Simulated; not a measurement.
# Converging the k-point mesh: BaGaSnH (P3m1, 4 atoms in the cell)

```
CELL_PARAMETERS angstrom
      4.63239     0.00000     0.00000
     -2.31619     4.01176     0.00000
      0.00000     0.00000     5.42507
ATOMIC_POSITIONS crystal
  Ba 0.33333 0.66667 0.00907
  Ga 0.00000 0.00000 0.41329
  Sn 0.66667 0.33333 0.54075
  H  0.00000 0.00000 0.08981
```

Computed with LDA (PW92), default PAW files made with PBE (plane waves).

Base settings: basis.ecutwfc = 420 eV; kpoints.mp_grid.grid = 6 6 5; hamiltonian.xc = lda; hamiltonian.pseudopotentials = {kind: paw} (the program's default PAW files); scf.occupations.method = fermi_dirac; scf.occupations.width = 0.1 eV.

The second cell is the first with its lattice scaled by 0.98.

Only quantities that move along the ladder and can be compared are tabulated.

The count of work is k-points × plane waves × bands × iterations; it is no time. Core times come from one kind of shared machine, to one figure; runs under 30 s give none.

The starting cell comes from a database of computed structures (which also holds hypothetical and non-ambient phases and stackings), without a prior relaxation at this level. Its lattice was rescaled by up to half a per cent. One atom was moved a little off its site on purpose. In the base run, with a pressure of about -4 GPa the cell is away from its equilibrium volume at this level. The program's pressure includes its estimate of the finite-basis (Pulay) stress.

```csv
kpoints.mp_grid.grid,free energy less the last step's (meV/atom),energy of the compressed cell less the first (meV/atom),pressure (GPa),largest difference of a force vector from the last step's (eV/Å),count of work / last,core time / last (rough)
2 2 1,403.97,-28.65,-3.86,0.948,0.0054,–
2 2 2,271.77,-16.45,-2.41,0.500,0.0095,–
3 3 2,70.68,-26.36,-3.69,0.144,0.014,–
3 3 3,63.17,-29.74,-4.13,0.139,0.017,–
4 4 3,18.52,-30.49,-4.25,0.054,0.021,–
5 5 4,7.70,-30.17,-4.22,0.023,0.040,–
6 6 5,3.34,-30.43,-4.26,0.010,0.064,–
7 7 5,1.57,-30.37,-4.26,0.006,0.076,–
8 8 6,0.75,-30.29,-4.25,0.004,0.12,–
9 9 7,0.39,-30.30,-4.25,0.003,0.21,–
10 10 7,0.21,-30.30,-4.26,0.003,0.24,–
11 11 8,0.11,-30.29,-4.26,0.002,0.26,–
12 12 9,0.06,-30.29,-4.26,0.001,0.34,0.3
13 13 10,0.03,-30.29,-4.26,0.001,0.49,0.4
15 15 11,0.01,-30.30,-4.26,0.000,0.61,0.6
16 16 12,0.00,-30.30,-4.26,0.000,0.96,0.8
18 18 13,0.00,-30.30,-4.26,0.000,1.0,1
```

Coarsest kpoints.mp_grid.grid that holds the pressure within 0.2 GPa of the last step, with all finer ones: 3 3 3, at 0.017 of the last step's count of work; the step before is off by 0.57 GPa.

Coarsest kpoints.mp_grid.grid that holds the energy of the compressed cell less the first within 1 meV/atom of the last step, with all finer ones: 3 3 3, at 0.017 of the last step's count of work; the step before is off by 3.9 meV/atom.

Coarsest kpoints.mp_grid.grid that holds the forces within 0.02 eV/Å of the last step, with all finer ones: 6 6 5, at 0.064 of the last step's count of work; the step before is off by 0.023 eV/Å.

The energy difference between the two cells stays within 1 meV/atom of the last step's from 3 3 3 on, the total only from 8 8 6 on: much of the error is common to both cells and cancels.

Keys are those of the program.
